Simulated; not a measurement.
Starting structure for the (11-20) surface of bulk 2H MoS2 in its 1x1 cell (cut with top plane 2 Mo + 4 S, bottom plane 2 Mo + 4 S), outermost plane spacing 1.57 Å in the ideal cut.

```xyz
48
Lattice="5.4548 0.0000 0.0000 0.0000 12.0893 0.0000 0.0000 0.0000 27.5000" Properties=species:S:1:pos:R:3 pbc="T T T"
Mo     4.5456     9.0669     8.2387
Mo     0.9091     3.0223     8.2387
S      4.5456     1.4565     8.2387
S      4.5456     4.5881     8.2387
S      0.9091     7.5012     8.2387
S      0.9091    10.6327     8.2387
Mo     1.8183     9.0669     9.8134
Mo     3.6365     3.0223     9.8134
S      1.8183     1.4565     9.8134
S      1.8183     4.5881     9.8134
S      3.6365     7.5012     9.8134
S      3.6365    10.6327     9.8134
Mo     4.5456     9.0669    11.3880
Mo     0.9091     3.0223    11.3880
S      4.5456     1.4565    11.3880
S      4.5456     4.5881    11.3880
S      0.9091     7.5012    11.3880
S      0.9091    10.6327    11.3880
Mo     1.8183     9.0669    12.9627
Mo     3.6365     3.0223    12.9627
S      1.8183     1.4565    12.9627
S      1.8183     4.5881    12.9627
S      3.6365     7.5012    12.9627
S      3.6365    10.6327    12.9627
Mo     4.5456     9.0669    14.5373
Mo     0.9091     3.0223    14.5373
S      4.5456     1.4565    14.5373
S      4.5456     4.5881    14.5373
S      0.9091     7.5012    14.5373
S      0.9091    10.6327    14.5373
Mo     1.8183     9.0669    16.1120
Mo     3.6365     3.0223    16.1120
S      1.8183     1.4565    16.1120
S      1.8183     4.5881    16.1120
S      3.6365     7.5012    16.1120
S      3.6365    10.6327    16.1120
Mo     4.5456     9.0669    17.6866
Mo     0.9091     3.0223    17.6866
S      4.5456     1.4565    17.6866
S      4.5456     4.5881    17.6866
S      0.9091     7.5012    17.6866
S      0.9091    10.6327    17.6866
Mo     1.8183     9.0669    19.2613
Mo     3.6365     3.0223    19.2613
S      1.8183     1.4565    19.2613
S      1.8183     4.5881    19.2613
S      3.6365     7.5012    19.2613
S      3.6365    10.6327    19.2613
```

All values below come from PBE with D3(BJ) dispersion (plane waves to 420 eV, PAW).

Model: 48-atom slab, Mo16S32, 11.0 Å thick at the start, 5x2x1 mesh, Fermi-Dirac 0.025 eV, dipole correction, all atoms relaxed; symmetry of the start imposed; no spin, no spin-orbit, no U.

### Question
Which atoms move most when this structure relaxes, how far, and what energy is gained?

### Answer
the energy falls by 1.23 eV. Moves over a fifth of the largest (Å, atoms counted from 1):

| atom | Δx | Δy | Δz |
|---|---|---|---|
| Mo1 | 0.14 | 0.00 | 0.11 |
| Mo2 | -0.14 | 0.00 | 0.11 |
| Mo43 | 0.14 | 0.00 | -0.11 |
| Mo44 | -0.14 | 0.00 | -0.11 |
| S3 | 0.00 | 0.02 | -0.11 |
| S4 | 0.00 | -0.02 | -0.11 |
| S5 | 0.00 | 0.02 | -0.11 |
| S6 | 0.00 | -0.02 | -0.11 |
| S45 | 0.00 | 0.02 | 0.11 |
| S46 | 0.00 | -0.02 | 0.11 |
| S47 | 0.00 | 0.02 | 0.11 |
| S48 | 0.00 | -0.02 | 0.11 |
| Mo7 | 0.06 | 0.00 | -0.07 |
| Mo8 | -0.06 | 0.00 | -0.07 |
| Mo37 | 0.06 | 0.00 | 0.07 |
| Mo38 | -0.06 | 0.00 | 0.07 |
| S15 | -0.03 | 0.03 | -0.03 |
| S16 | -0.03 | -0.03 | -0.03 |
| S17 | 0.03 | 0.03 | -0.03 |
| S18 | 0.03 | -0.03 | -0.03 |
| S33 | -0.03 | 0.03 | 0.03 |
| S34 | -0.03 | -0.03 | 0.03 |
| S35 | 0.03 | 0.03 | 0.03 |
| S36 | 0.03 | -0.03 | 0.03 |

Path of the relaxation:

```
step  E − E_final (eV)  largest force component (eV/Å)
----  ----------------  ------------------------------
1                1.228                           1.951
3                0.455                           0.761
7                0.011                           0.405
10               0.002                           0.098
13               0.001                           0.052
16               0.000                           0.040
19               0.000                           0.035
21               0.000                           0.005
```
